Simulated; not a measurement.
Response to strain in BeS

Consider BeS in the zinc blende structure (space group F-43m, No. 216; a = 4.8381 Å). Axes: x, y, z lie along the cube axes.

Strains are applied to the cell with its other strains held at zero, and any free atomic positions relax.

Computed with an electronic-structure code, PBEsol, PAW, cutoff 420 eV, spin-orbit coupling left out.

Notes on the quantities. pressure: mean of the normal stresses, compression positive.

| case | band gap | electron mass | smallest direct gap | gap character | pressure |
|---|---|---|---|---|---|
| base | 2.91 eV | 0.80 mₑ along k, 0.28 mₑ across (at X) | 5.54 eV | – | -0.01 GPa |
| uniaxial strain ε_zz = −3.00 % | 2.57 eV | 0.75 mₑ along k, 0.28 mₑ across (at X) | 5.44 eV | indirect, Γ → M | 3.11 GPa |
| uniaxial strain ε_zz = −1.50 % | 2.74 eV | 0.77 mₑ along k, 0.28 mₑ across (at X) | 5.51 eV | indirect, Γ → M | 1.50 GPa |
| uniaxial strain ε_zz = −1.00 % | 2.80 eV | 0.78 mₑ along k, 0.28 mₑ across (at X) | 5.53 eV | indirect, Γ → M | 0.99 GPa |
| uniaxial strain ε_zz = −0.50 % | 2.85 eV | 0.79 mₑ along k, 0.28 mₑ across (at X) | 5.54 eV | indirect, Γ → M | 0.49 GPa |
| uniaxial strain ε_zz = +0.50 % | 2.90 eV | 0.80 mₑ along k, 0.28 mₑ across (at X) | 5.53 eV | indirect, Γ → X | -0.49 GPa |
| uniaxial strain ε_zz = +1.50 % | 2.88 eV | 0.79 mₑ along k, 0.28 mₑ across (at X) | 5.47 eV | indirect, Γ → X | -1.42 GPa |
| uniaxial strain ε_zz = +2.00 % | 2.87 eV | 0.79 mₑ along k, 0.29 mₑ across (at X) | 5.44 eV | indirect, Γ → X | -1.86 GPa |
| uniaxial strain ε_zz = +2.50 % | … | 0.79 mₑ along k, 0.29 mₑ across (at X) | … | indirect, Γ → X | … |
| uniaxial strain ε_zz = +3.00 % | 2.85 eV | 0.79 mₑ along k, 0.29 mₑ across (at X) | 5.39 eV | indirect, Γ → X | -2.73 GPa |

Task: Fill in the withheld entries from the trend.

Result: 
- uniaxial strain ε_zz = +2.50 %, band gap: 2.86 eV
- uniaxial strain ε_zz = +2.50 %, smallest direct gap: 5.42 eV
- uniaxial strain ε_zz = +2.50 %, pressure: -2.30 GPa

Masses are band curvatures over ±0.01 Å⁻¹ around the edge. Along k means along the line from Γ to the band edge. Stability against distortions was not tested. Labels under gap character are those of the standard path for the cell's own space group. In the strained (tetragonal) cells, M is the cubic X point along z, and X stands for those along x and y. The mass column keeps the cubic label X for all of them.
